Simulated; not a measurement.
System: interstitial Ti in rock-salt TiN (neutral cell). Computed with PBE, PAW (plane waves to 420 eV).

Settings: 64 host sites, the relaxed PBE lattice, a 2×2×2 k-point mesh shifted by half a step, smearing 0.10 eV, spin-restricted, no image-charge correction. No zero-point or tunnelling terms. Sites that were not tried may lie lower.

Barriers: single points on a 4×4×4 k-point mesh shifted by half a step at the bands' geometries (they differ from the bands' own by up to 0.21 eV, and are uncertain by about as much).

The step: several atoms move together, Ti the farthest. Atoms about the jump, Cartesian Å from the middle of the jump, before and after:

```csv
atom,x0,y0,z0,x1,y1,z1
Ti1,-1.07,0.00,0.00,1.07,0.00,0.00
N2,0.02,-1.10,1.09,-0.02,-1.10,1.09
N3,0.02,1.09,-1.10,-0.02,1.09,-1.10
Ti4,0.25,-1.33,-1.33,-0.25,-1.33,-1.33
N5,2.18,-1.08,-1.08,2.16,-1.09,-1.09
N6,-2.16,-1.09,-1.09,-2.18,-1.08,-1.08
Ti7,0.26,1.32,1.33,-0.26,1.32,1.33
Ti8,2.15,1.07,-1.08,2.40,1.32,-1.33
Ti9,2.15,-1.08,1.08,2.39,-1.33,1.32
Ti10,-2.40,1.32,-1.33,-2.15,1.07,-1.08
Ti11,-2.39,-1.33,1.32,-2.15,-1.08,1.08
N12,2.18,1.07,1.07,2.16,1.09,1.09
N13,-2.16,1.09,1.09,-2.18,1.07,1.07
N14,0.00,-1.08,-3.25,0.00,-1.08,-3.25
N15,0.00,-3.25,-1.07,0.00,-3.25,-1.07
Ti16,0.01,-3.23,1.08,-0.01,-3.23,1.08
Ti17,0.01,1.07,-3.22,-0.01,1.07,-3.22
```

**Question.** Predict the transition state.

**Answer.** 
```
atom      x      y      z
----  -----  -----  -----
Ti1    0.00  -0.36  -0.36
N2     0.00  -1.09   1.31
N3     0.00   1.32  -1.10
Ti4    0.00  -1.73  -1.74
N5     1.94  -1.04  -1.05
N6    -1.94  -1.04  -1.05
Ti7    0.00   1.29   1.29
Ti8    2.20   1.14  -1.06
Ti9    2.20  -1.06   1.13
Ti10  -2.20   1.14  -1.06
Ti11  -2.20  -1.06   1.13
N12    2.11   1.09   1.09
N13   -2.11   1.09   1.09
N14    0.00  -0.99  -3.41
N15    0.00  -3.40  -1.00
Ti16   0.00  -3.19   1.10
Ti17   0.00   1.10  -3.19
```
It lies 0.89 eV above the start and 0.89 eV above the end. The saddle point's order was not checked, and it lies on a symmetry element of the cell, where a band can be held. Symmetry-equivalent saddle points exist between the same ends.
